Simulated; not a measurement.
```
CELL_PARAMETERS angstrom
     -0.04481    -6.28151    -4.69872
     -5.46235     3.10195    -4.69872
      5.37171     3.10136    -4.59491
ATOMIC_POSITIONS crystal
  Na 0.76331 0.76031 0.26080
  Na 0.76429 0.25849 0.76165
  Li 0.29138 0.79805 0.77335
  Li 0.30366 0.29235 0.27077
  Li 0.29235 0.30366 0.77077
  Na 0.25849 0.76429 0.26165
  Li 0.79805 0.29138 0.27335
  Na 0.76031 0.76331 0.76080
  Nb 0.50442 0.50170 0.00022
  Nb 0.49311 0.00904 0.49842
  Nb 0.00776 0.49357 0.49851
  Nb 0.99601 0.00078 0.99601
  Nb 0.00078 0.99601 0.49601
  Nb 0.00904 0.49311 0.99842
  Nb 0.49357 0.00776 0.99851
  Nb 0.50170 0.50442 0.50022
  O  0.72571 0.02508 0.44558
  O  0.73501 0.51709 0.93771
  O  0.22923 0.01368 0.93719
  O  0.23761 0.50936 0.42733
  O  0.94652 0.72554 0.52032
  O  0.93425 0.23062 0.03009
  O  0.44506 0.73404 0.02738
  O  0.43120 0.23930 0.53819
  O  0.01212 0.93474 0.23574
  O  0.03981 0.42605 0.73630
  O  0.50935 0.93592 0.73595
  O  0.53240 0.42889 0.23690
  O  0.01368 0.22923 0.43719
  O  0.02508 0.72571 0.94558
  O  0.50936 0.23761 0.92733
  O  0.51709 0.73501 0.43771
  O  0.23062 0.93425 0.53009
  O  0.23930 0.43120 0.03819
  O  0.72554 0.94652 0.02032
  O  0.73404 0.44506 0.52738
  O  0.93474 0.01212 0.73574
  O  0.93592 0.50935 0.23595
  O  0.42605 0.03981 0.23630
  O  0.42889 0.53240 0.73690
```

Level of theory: PBE (plane waves to 420 eV, PAW). Spin–orbit coupling is left out; the runs are not spin-polarised; PBE gaps are too small against experiment. Its k-point mesh 3×3×3, Fermi–Dirac width 0.01 eV.

Task: Give the composition and order of this alloy cell, and its volume, bond lengths and gap.

Result: A 40-atom cell of (Li,Na)NbO3 started in the LiNbO3 type structure, site fractions Li 0.500, Na 0.500, short-range order 0.00 in the first shell of the mixed sites (0 is random, a negative value favours unlike neighbours), space group Cc at the end.
The volume per atom is 11.85 Å³ and the Nb–O bonds is 2.023 Å on average, from 1.866 to 2.213 (48). The Na–Nb bonds is 3.392 Å on average, from 3.210 to 3.658 (32), the Na–O bonds is 2.420 Å on average, from 2.302 to 2.580 (24) and the Li–Nb bonds is 3.234 Å on average, from 2.972 to 3.494 (24). The PBE gap over the mesh and listed points off it is 3.07 eV.
